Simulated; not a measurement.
Where the default PAW files enter, the runs use the earlier of the program's two default sets.

Input:

```yaml
crystal:
  lattice:
    - [5.46643, 0.00000, 0.00000]
    - [0.00000, 12.12685, 0.00000]
    - [2.73322, 0.00000, 1.57802]
  atoms:
    - { symbol: Mo, position: [0.00000, 0.25000, 0.00000] }
    - { symbol: Mo, position: [0.00000, 0.75000, 0.00000] }
    - { symbol: S, position: [0.66667, 0.37882, 0.00000] }
    - { symbol: S, position: [0.33333, 0.62118, 0.00000] }
    - { symbol: S, position: [0.33333, 0.87882, 0.00000] }
    - { symbol: S, position: [0.66667, 0.12118, 0.00000] }
```

Space group of this cell: P6_3/mmc. Its layers are stacked with Mo above Mo (2Ha), unlike natural 2H molybdenite, which has Mo above S (2Hc) in the same space group. The cell was relaxed by PBE-D3(BJ); by r2SCAN its mean pressure is 2.9 GPa.

Transport runs along the normal of the first two printed cell vectors, the (110) plane of the conventional cell.

The gap is the functional's own, uncorrected, and κ follows it; spin-orbit coupling is left out. Mid-gap values are interpolated between the computed energies.

Q: Give the band gap and the smallest decay constant κ at mid-gap that the program with r2SCAN yields.

A: Gap 0.95 eV on a 18×4×18 mesh; κ = 0.194 1/Å, at the zone centre.
